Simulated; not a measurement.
Terminations of the (100) surface of fcc Cu, measured from the surface 'clean 1x1'. Atoms come from or go to: Al: fcc Al, Au: fcc Au, Cu: fcc Cu, Fe: bcc Fe, ferromagnetic, Ge: germanium, Ni: fcc Ni, ferromagnetic, Ru: hcp Ru, Si: silicon, Sn: beta tin, Ti: hcp Ti, V: bcc V. ΔE is the energy of forming the row's surface from that one (negative: more stable at these reservoirs); the vacuum level's shift is aligned on the shared bottom. No zero-point or thermal terms. These are constructed structures in small cells; real faces may alloy, dewet or reconstruct in larger ones, and not all known structures of the face are among them. Slabs of about 9 Å with all that they carry, Fermi-Dirac smearing of 0.1 eV. Bottom of the slabs: a bare face, its two planes held. Relaxed from the named starts with such symmetry as they have, on meshes of like density; energies extrapolated to zero smearing; no spin-orbit coupling, no U. Spin-polarised runs, if any, are marked in brackets, and their order is one that fits the cell; the others ran without spin. A dash marks a value that is undefined for that row (no clear gap, or no work function of a gapped slab) or was not read reliably on its mesh.

Level of theory: PBE (plane waves to 420 eV, PAW).

```
surface                                                                   atoms added per 1x1  ΔE per 1x1 (eV)  shift of the vacuum level (eV)  work function (eV)
------------------------------------------------------------------------  -------------------  ---------------  ------------------------------  ------------------
one row in 4 of the top plane missing                                                -0.25 Cu             0.08                           -0.10                4.43
a layer of Fe in place of the second plane [spin, 2.8 μB a cell]                 -1 Cu, +1 Fe             0.35                           -0.19                4.36
a layer of Au in place of the second plane                                       +1 Au, -1 Cu             0.37                            0.23                4.76
a layer of Ru in place of the second plane                                       -1 Cu, +1 Ru             0.76                            0.12                4.69
a pseudomorphic layer of Ti in the host's stacking                                      +1 Ti             0.37                            0.00                4.52
a pseudomorphic layer of Fe in the host's stacking [spin, 2.9 μB a cell]                +1 Fe              [?]                           -0.01                4.51
a pseudomorphic layer of Ni in the host's stacking [spin, 0.5 μB a cell]                +1 Ni              [?]                            0.36                4.90
a layer of V in place of the second plane [spin start, no net moment]             -1 Cu, +1 V             0.33                           -0.47                4.11
a layer of Ge in place of the third plane                                        -1 Cu, +1 Ge             0.58                            0.14                4.59
a layer of Al in place of the second plane                                       +1 Al, -1 Cu            -0.27                            0.06                4.63
a layer of Sn in place of the third plane                                        -1 Cu, +1 Sn             1.71                            0.18                4.64
a layer of Si in place of the second plane                                       -1 Cu, +1 Si              [?]                            0.20                4.70
```

Q: Some entries are withheld; supply them.

A: 
- a pseudomorphic layer of Fe in the host's stacking [spin, 2.9 μB a cell], ΔE per 1x1 (eV): 0.65
- a pseudomorphic layer of Ni in the host's stacking [spin, 0.5 μB a cell], ΔE per 1x1 (eV): 0.42
- a layer of Si in place of the second plane, ΔE per 1x1 (eV): 0.20
